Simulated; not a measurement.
Structure of molten Si₄₈O₉₄ (periodic cell): The frame is taken from the liquid, at a set temperature of 3200 K (mean kinetic temperature of the stretch 3459 K), run with the CHGNet potential and a short-range wall. O atoms were pushed apart under 1.9 Å during the dynamics, to hinder bonds among them. The volume is set by the preparation, not predicted. It is a model cell: composition and starting density were chosen by hand, and all elements were melted together. Formal charges leave 4 electrons over. The stretch lasted under a few ps.

```
CELL_PARAMETERS angstrom
     12.88078     0.00000     0.00000
      0.00000    12.88078     0.00000
      0.00000     0.00000    12.88078
ATOMIC_POSITIONS crystal
  Si 0.70182 0.67270 0.39738
  Si 0.35725 0.42316 0.49100
  Si 0.40375 0.88163 0.49609
  Si 0.53195 0.48083 0.87275
  Si 0.40767 0.04495 0.95865
  Si 0.24606 0.48308 0.13335
  Si 0.73560 0.01303 0.20286
  Si 0.62391 0.23756 0.55278
  Si 0.64602 0.77013 0.91970
  Si 0.95176 0.97208 0.65684
  Si 0.02882 0.81592 0.46752
  Si 0.09798 0.32370 0.99636
  Si 0.65819 0.40861 0.65292
  Si 0.62688 0.88437 0.49185
  Si 0.88321 0.64184 0.58649
  Si 0.19557 0.39936 0.31543
  Si 0.89342 0.32232 0.47521
  Si 0.55510 0.10863 0.08660
  Si 0.71218 0.96374 0.83331
  Si 0.73252 0.05020 0.63185
  Si 0.01861 0.12655 0.38661
  Si 0.10140 0.14018 0.59947
  Si 0.89815 0.34132 0.07183
  Si 0.40235 0.35877 0.05345
  Si 0.42053 0.70250 0.83446
  Si 0.07028 0.05802 0.96518
  Si 0.89589 0.92876 0.32305
  Si 0.93015 0.45366 0.28805
  Si 0.06460 0.83567 0.93084
  Si 0.32836 0.10619 0.54414
  Si 0.90669 0.34914 0.87040
  Si 0.87195 0.77904 0.78015
  Si 0.20940 0.83693 0.37610
  Si 0.30033 0.22625 0.89197
  Si 0.83139 0.11314 0.99208
  Si 0.58937 0.55865 0.53524
  Si 0.67564 0.57162 0.04219
  Si 0.34485 0.24830 0.34514
  Si 0.53369 0.24662 0.19890
  Si 0.29789 0.29934 0.68653
  Si 0.69786 0.19425 0.35788
  Si 0.89891 0.41370 0.67396
  Si 0.12876 0.01556 0.23490
  Si 0.21200 0.71659 0.17757
  Si 0.26978 0.85603 0.99596
  Si 0.99804 0.84459 0.15138
  Si 0.50165 0.76484 0.64167
  Si 0.83410 0.64670 0.18394
  O  0.46706 0.33526 0.14953
  O  0.18769 0.60047 0.12140
  O  0.26107 0.47703 0.25050
  O  0.79555 0.58115 0.07617
  O  0.48033 0.46634 0.52692
  O  0.64097 0.49477 0.93548
  O  0.47510 0.39782 0.92594
  O  0.78002 0.06421 0.09319
  O  0.58425 0.44936 0.74335
  O  0.57766 0.85032 0.61438
  O  0.77852 0.38197 0.69436
  O  0.15597 0.79827 0.98883
  O  0.32611 0.43000 0.61980
  O  0.08743 0.95029 0.88017
  O  0.99025 0.78054 0.83714
  O  0.56546 0.31387 0.63302
  O  0.84536 0.66825 0.72513
  O  0.74932 0.25866 0.48282
  O  0.93485 0.07519 0.95674
  O  0.01966 0.29905 0.10988
  O  0.01443 0.13796 0.51084
  O  0.58020 0.55989 0.13756
  O  0.64227 0.78113 0.41408
  O  0.75244 0.66874 0.28615
  O  0.11254 0.82245 0.20572
  O  0.29055 0.32557 0.80435
  O  0.19352 0.07791 0.55760
  O  0.01581 0.91477 0.55209
  O  0.02713 0.33414 0.89773
  O  0.47081 0.79507 0.75671
  O  0.61398 0.17482 0.43850
  O  0.36339 0.99108 0.56250
  O  0.54967 0.65382 0.61406
  O  0.35949 0.12301 0.85215
  O  0.09756 0.04441 0.08855
  O  0.89419 0.42923 0.97443
  O  0.89991 0.89706 0.72685
  O  0.35172 0.48153 0.04817
  O  0.63737 0.52641 0.40600
  O  0.60471 0.04965 0.19707
  O  0.93135 0.04483 0.38315
  O  0.37896 0.25332 0.98220
  O  0.93523 0.73749 0.13459
  O  0.51966 0.92266 0.44314
  O  0.86879 0.24013 0.83905
  O  0.53470 0.71987 0.88908
  O  0.95482 0.43355 0.78813
  O  0.67848 0.97951 0.71981
  O  0.68382 0.49542 0.57148
  O  0.35862 0.18842 0.44734
  O  0.96273 0.35225 0.58335
  O  0.76944 0.12175 0.26600
  O  0.95873 0.95399 0.22376
  O  0.93985 0.24163 0.37599
  O  0.15638 0.24780 0.66665
  O  0.16902 0.22420 0.94383
  O  0.67766 0.71357 0.01983
  O  0.17298 0.41044 0.05135
  O  0.63992 0.27800 0.27115
  O  0.86638 0.42983 0.39781
  O  0.74881 0.77790 0.83937
  O  0.97612 0.70267 0.53714
  O  0.35099 0.17526 0.66298
  O  0.26650 0.75352 0.30305
  O  0.77648 0.90216 0.27244
  O  0.45075 0.57700 0.82320
  O  0.41654 0.76570 0.53388
  O  0.65186 0.14253 0.63628
  O  0.56013 0.06327 0.96050
  O  0.10379 0.14478 0.28869
  O  0.28370 0.79038 0.10902
  O  0.30990 0.91038 0.41936
  O  0.90992 0.84225 0.40745
  O  0.92900 0.53124 0.60366
  O  0.82888 0.22684 0.06324
  O  0.85713 0.04188 0.63004
  O  0.57291 0.23339 0.07456
  O  0.92189 0.56732 0.26381
  O  0.76285 0.06670 0.89290
  O  0.15882 0.96309 0.34738
  O  0.25091 0.44758 0.43152
  O  0.98378 0.87032 0.03451
  O  0.31429 0.76985 0.87516
  O  0.63445 0.89528 0.90713
  O  0.71002 0.97180 0.51421
  O  0.43241 0.19293 0.26382
  O  0.42637 0.07913 0.08629
  O  0.31861 0.95046 0.95472
  O  0.23216 0.27948 0.28500
  O  0.40514 0.34065 0.41289
  O  0.02424 0.06923 0.69400
  O  0.06001 0.40694 0.27921
  O  0.86395 0.38544 0.18551
  O  0.76782 0.66896 0.52665
```

Method: PBE, scalar-relativistic without spin-orbit coupling (plane waves to 420 eV, PAW). Sampling: the zone centre alone; Fermi-Dirac width 0.1 eV; no spin polarisation.

**Question.** What static pressure (without the ions' kinetic part) does the frame have on this sampling and cutoff?

**Answer.** -6.9 kbar

**Question.** Which atoms bear the largest forces, and how large is the r.m.s. force component?

**Answer.** Si45 (11.10 eV/Å along [-0.11, -0.99, 0.06]), Si29 (10.85 eV/Å along [-0.88, 0.34, -0.33]), Si6 (9.19 eV/Å along [-0.10, 0.21, -0.97]), Si10 (8.84 eV/Å along [0.73, 0.40, -0.55]), O85 (8.70 eV/Å along [-0.46, -0.72, 0.52]), O98 (8.68 eV/Å along [-0.24, -0.79, 0.56]), Si24 (8.42 eV/Å along [0.21, 0.42, -0.88]), O67 (8.39 eV/Å along [0.96, -0.25, -0.13]). The r.m.s. component is 2.67 eV/Å.
